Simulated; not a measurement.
Cell and atoms of liquid or glassy (it is in mid-quench) Si₂₄O₄₆F₄: The frame is taken from the quench, at a set temperature of 1440 K (mean kinetic temperature of the ramp that ends there 1538 K), run with the CHGNet potential and a short-range wall. O and F atoms were pushed apart under 1.9 Å during the dynamics, to hinder bonds among them. The volume is set by the preparation, not predicted. It is a model cell: composition and starting density were chosen by hand, and all elements were melted together. The stretch lasted under a few ps.

```xyz
74
Lattice="10.4360 0.0000 0.0000 0.0000 10.4360 0.0000 0.0000 0.0000 10.4360" Properties=species:S:1:pos:R:3 pbc="T T T"
Si     7.1050     8.1232     1.1119
Si     2.9310     5.1182     8.5230
Si     5.2294     3.7272     7.3017
Si     7.5182     5.8140     7.6520
Si     7.5178     4.2735     0.0540
Si     4.3724     4.8016     0.7970
Si     8.8072     4.4927     5.0794
Si     8.4639     5.6336     2.3502
Si     1.1804     9.1254     5.3657
Si    10.2775     0.6014     9.6001
Si     1.0466     0.7073     3.2217
Si     2.3863     3.0493     2.0368
Si     0.8120     7.4163     2.8396
Si     9.2308    10.1639     6.7816
Si     8.9193     1.5787     4.5429
Si     7.1011     9.8347     3.4482
Si     4.9325    10.1924     1.4742
Si     1.7367     9.7347     0.9936
Si     1.6789     2.8951     9.4602
Si     3.1138     5.6455     3.3756
Si     6.8655     8.2664     6.0789
Si     3.5577     7.9608     6.9967
Si     8.0543     9.9046     9.8244
Si     6.3016     1.8183     9.5755
O      5.4886     8.5457     0.9414
O      5.8923     4.7317     0.4327
O      8.3582     5.1064     6.4544
O      6.7683     0.2058     9.2067
O      9.3748     1.1273     6.1086
O      8.0388     8.3880    10.0959
O      7.9669     0.5950     3.5642
O      0.0722     8.9961     6.4409
O      5.3467     8.3529     6.6266
O      2.9140     1.9487     8.9216
O      1.5895     0.0210     4.4722
O      3.7465     3.8544     7.6792
O      2.7574     8.6441     5.6708
O      1.6645     8.1092     1.5550
O     10.0149     6.3928     2.3192
O      0.2723     8.3688     4.0634
O      9.0634     0.3752     0.1311
O      7.9673     5.3846     9.0724
O      5.5212    10.4007     3.0020
O      2.3303     1.5722     2.7545
O     10.3029     1.7907     3.6864
O      3.5473     5.2100     9.9358
O      1.1322    10.1837     9.9206
O      8.1583     2.9137     4.9452
O      5.8318     5.2031     7.6624
O      3.8377     3.3895     1.4057
O      2.1416     4.2195     3.2276
O      4.1627     6.0091     1.9852
O      1.6646     2.9884     0.7172
O      7.7145     2.8473     9.8319
O      3.3270     9.9954     1.3123
O      5.6424     2.6177     8.4760
O      0.6037    10.4117     1.9385
O      7.1652     6.5203     1.5044
O      6.9439     8.5357     4.5762
O      9.4126    10.0072     8.4284
O      8.0789     5.4696     3.8945
O      3.2063     6.5166     7.4636
O      1.4785     4.3240     8.4240
O      1.9895     6.8194     3.6428
O      0.1784     2.1880     8.9974
O      7.6747     7.3510     7.1844
O      7.7903     8.9917     2.2342
O      5.5691     1.1072     0.6541
O      7.6244     9.6180     6.5767
O      8.3521     4.2716     1.4594
F     10.3748     4.6454     5.0884
F      5.5866     3.1149     5.6664
F      3.5228     8.8399     8.4933
F      4.0373     5.3632     4.5708
```

All values below come from PBE, scalar-relativistic without spin-orbit coupling (plane waves to 420 eV, PAW). Sampling: the zone centre alone; Fermi-Dirac width 0.1 eV; no spin polarisation.

Q: What static pressure (without the ions' kinetic part) does the frame have on this sampling and cutoff?

A: -0.27 GPa

Q: Give the DFT forces beside those of the CHGNet potential, and the mean absolute difference of the components.

A: 
```csv
atom,Fx,Fy,Fz,Fx CHGNet,Fy CHGNet,Fz CHGNet
Si1,-2.11,-2.58,-1.33,-1.88,-2.56,-1.40
Si2,0.03,-1.79,-5.87,-0.25,-0.73,-5.66
Si3,1.67,-1.03,-2.05,3.15,-1.06,-1.93
Si4,-2.70,-1.45,-1.56,-2.37,-0.88,-1.73
Si5,-2.16,3.45,-1.75,-2.12,3.75,-1.38
Si6,-0.58,0.45,3.02,-0.13,0.54,3.31
Si7,-1.88,-0.40,-0.66,-2.78,-0.47,-1.10
Si8,0.37,3.19,-1.46,0.23,3.20,-1.55
Si9,2.16,-1.09,-5.14,1.97,-1.06,-5.14
Si10,2.43,3.50,-3.52,1.74,2.90,-3.91
Si11,-0.08,5.14,0.65,-0.25,4.83,0.40
Si12,2.64,0.26,4.39,2.67,0.03,5.21
Si13,-2.40,1.41,-1.95,-2.56,1.51,-2.14
Si14,-1.90,-4.99,0.87,-2.44,-5.13,0.93
Si15,1.14,-0.18,-0.62,1.11,-0.41,-0.78
Si16,-6.07,-5.95,-0.39,-5.92,-6.17,-0.34
Si17,0.82,-0.32,-1.71,1.04,-0.79,-1.43
Si18,1.06,-2.55,-0.52,1.07,-2.83,-0.05
Si19,2.02,-2.91,-2.74,-0.43,-1.03,-1.59
Si20,-1.30,-1.13,-3.81,-1.66,-0.39,-4.38
Si21,-1.53,1.10,5.04,-1.43,1.16,5.34
Si22,3.88,4.24,1.17,4.47,4.53,0.46
Si23,-1.15,1.23,-4.43,-1.18,0.80,-4.46
Si24,1.45,-3.78,4.55,2.02,-3.90,4.64
O25,1.34,2.32,0.37,1.24,2.70,0.30
O26,3.82,-1.72,-1.51,3.74,-1.84,-1.65
O27,-0.38,-0.59,0.91,-0.38,-0.68,1.03
O28,0.81,1.07,-0.48,0.59,1.38,-0.53
O29,0.27,0.49,-1.51,0.33,0.49,-1.48
O30,-1.47,-2.37,2.19,-1.46,-2.28,2.16
O31,4.31,5.50,3.09,4.44,5.76,3.12
O32,-2.76,2.27,2.26,-2.80,2.26,2.44
O33,-3.67,-1.46,0.16,-4.40,-1.60,0.30
O34,-2.64,1.45,2.07,-1.15,0.68,1.01
O35,0.46,-2.15,4.15,0.53,-2.11,4.19
O36,-2.71,2.78,-0.47,-3.50,2.20,-0.33
O37,-0.69,-1.04,2.31,-0.51,-1.18,2.57
O38,-1.63,1.10,-0.65,-1.83,1.20,-0.82
O39,-1.03,-0.22,-0.18,-0.95,-0.18,-0.17
O40,0.20,0.58,0.53,0.15,0.64,0.52
O41,-0.22,1.86,3.89,0.01,2.03,4.02
O42,0.76,-1.70,4.86,0.70,-1.82,4.88
O43,1.51,-1.29,0.26,1.44,-1.16,0.35
O44,0.42,1.75,-0.18,0.62,1.93,-0.20
O45,-1.01,-0.53,0.26,-0.90,-0.39,0.28
O46,-0.16,1.40,0.99,-0.29,1.39,0.69
O47,1.79,-1.56,1.72,2.00,-1.29,1.53
O48,0.85,2.87,-0.68,0.80,3.16,-0.64
O49,3.09,0.63,-1.20,2.63,0.34,-1.34
O50,2.14,0.67,0.35,2.18,0.70,0.28
O51,1.06,0.89,-1.23,1.25,0.89,-1.38
O52,-2.01,-1.72,1.46,-2.42,-2.03,1.66
O53,-4.88,0.53,-4.86,-4.95,0.44,-6.16
O54,-1.89,-2.78,0.26,-1.85,-2.96,0.08
O55,-0.45,0.48,-0.48,-0.44,0.72,-0.66
O56,-0.75,0.83,-2.98,-0.86,0.78,-3.01
O57,-1.09,-1.34,-1.77,-1.26,-1.36,-1.85
O58,2.86,0.47,1.22,3.05,0.64,1.31
O59,0.35,1.21,-5.46,0.36,1.17,-5.73
O60,-0.31,1.50,0.83,-0.22,1.59,1.29
O61,0.69,-1.44,1.15,0.71,-1.56,1.36
O62,-1.35,-2.98,1.49,-1.39,-3.58,1.70
O63,0.35,0.93,2.44,0.42,0.49,2.70
O64,4.01,-3.28,1.38,4.34,-3.79,1.57
O65,-1.06,-3.00,1.85,-0.17,-2.86,1.88
O66,-0.37,-0.96,-0.28,-0.45,-1.34,-0.23
O67,0.87,0.97,0.30,0.81,0.94,0.35
O68,0.19,0.53,-1.11,0.00,0.65,-1.19
O69,3.66,2.97,0.49,4.08,3.22,0.26
O70,0.75,0.29,-0.35,0.70,0.09,-0.37
F71,0.17,-0.44,-0.54,0.77,-0.43,-0.43
F72,-0.69,1.23,3.73,-0.80,1.21,3.58
F73,-0.39,-1.10,-2.81,-0.40,-0.98,-2.61
F74,1.06,0.31,1.58,1.41,-0.04,2.05
```
(forces in eV/Å)
Mean absolute difference 0.243 eV/Å against an r.m.s. DFT component of 2.19 eV/Å.
